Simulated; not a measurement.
The parent structure is LiNbO2 (space group P6_3/mmc, No. 194; a = 2.892 Å, c = 10.393 Å). Axes: x lies along a and z along c of the hexagonal cell.

The change: the cell is compressed by 1.17 % along z with no lateral relaxation; the atoms relax in the strained cell.

Levels (PAW): PBEsol (420 eV, no spin-orbit coupling); r2SCAN (500 eV, spin-orbit coupling left out).

The geometry is relaxed with PBEsol.

PBEsol band gap: 1.65 eV
PBEsol pressure: 1.38 GPa
PBEsol gap character: direct at Γ

Q: How does going to r2SCAN change the band gap, pressure and gap character?

A: The band gap goes up by 0.21 eV (1.65 eV → 1.86 eV); the pressure rises by 3.16 GPa, from 1.38 GPa to 4.54 GPa; the gap character is still direct at Γ.

Single points use the geometry relaxed with PBEsol. Their cutoffs differ, which shifts pressures a little. Stability against distortions was not tested.
